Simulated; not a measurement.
H on the unreconstructed (001) (indexed on the two-atom tetragonal cell) surface of TiAl (top plane Ti), one in a 2x2 cell, started at the site 'bridge Ti-Ti (span 2.8 Å)'

Level of theory: r2SCAN, at the PBE geometry (plane waves to 500 eV, PAW).

Model: 21-atom slab, 8.0 Å thick at the start under the adsorbate (thin: gaps and levels are the slab's own), 5x5x1 mesh, Fermi-Dirac 0.1 eV, dipole correction, single point; on the structure that PBE left, where symmetry held H on the bridge (it may be a saddle, and other sites may bind more strongly) and the two bottom planes were fixed; no spin, no spin-orbit, no U, no dispersion correction.

```
Quantity                                                                                           Value
--------------------------------------------------------------  ----------------------------------------
adsorption energy against ½ H2(g) at the same level                                             -896 meV
work function of the top face                                                                    4.38 eV
change of the work function                                                                    -0.080 eV
shift of the top vacuum level against the same slab when clean                                 -0.082 eV
height of the binding atom over the top host atoms                                               1.325 Å
nearest host atoms of the binding atom                          Ti at 1.90 Å, Ti at 1.90 Å, Ti at 3.44 Å
host atoms bonded to the adsorbate at the end                                                       2 Ti
cost                                                                              roughly 4 core-minutes
```

More negative is more strongly bound.
